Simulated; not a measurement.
# Response to strain in AlSb

The reference is AlSb in the zinc blende structure (space group F-43m, No. 216; a = 6.177 Å). Axes: x, y, z lie along the cube axes.

Strains are applied to the cell and any free atomic positions relax; under biaxial strain the out-of-plane vector relaxes too.

Method: r2SCAN, PAW, cutoff 500 eV, no spin-orbit coupling.

Notes on the quantities. pressure: mean of the normal stresses, compression positive.

```csv
change,pressure,volume per atom,band gap,gap character
base,0.00 GPa,29.46 Å³,1.51 eV,"indirect, Γ → Γ–X (85 % along)"
"biaxial strain +1.14 %, plane normal [001], relaxed out of plane",-0.65 GPa,29.82 Å³,1.34 eV,"indirect, Γ → Γ–M (85 % along)"
"biaxial strain −2.92 %, plane normal [110], relaxed out of plane",2.36 GPa,28.32 Å³,0.93 eV,"indirect, Γ → X"
"biaxial strain −3.06 %, plane normal [111], relaxed out of plane",2.79 GPa,28.15 Å³,1.16 eV,"indirect, Γ → F"
isotropic strain −1.67 %,3.15 GPa,28.01 Å³,1.43 eV,–
isotropic strain +1.55 %,-2.32 GPa,30.86 Å³,1.55 eV,"indirect, Γ → L"
uniaxial strain ε_xx = −2.93 %,1.75 GPa,28.60 Å³,1.23 eV,"indirect, Γ → Γ–M (85 % along)"
uniaxial strain ε_xx = +0.85 %,-0.46 GPa,29.71 Å³,1.48 eV,"indirect, Γ → Γ–X (85 % along)"
uniaxial strain ε_yy = +1.82 %,-0.97 GPa,30.00 Å³,1.45 eV,"indirect, Γ → Γ–X (85 % along)"
uniaxial strain ε_zz = −1.04 %,0.60 GPa,29.16 Å³,1.41 eV,"indirect, Γ → Γ–M (85 % along)"
```

Spin-orbit coupling, missing from the scalar runs, can matter with Sb. Whether these cells are dynamically stable was not tested. k-point labels follow each cell's own Brillouin zone.
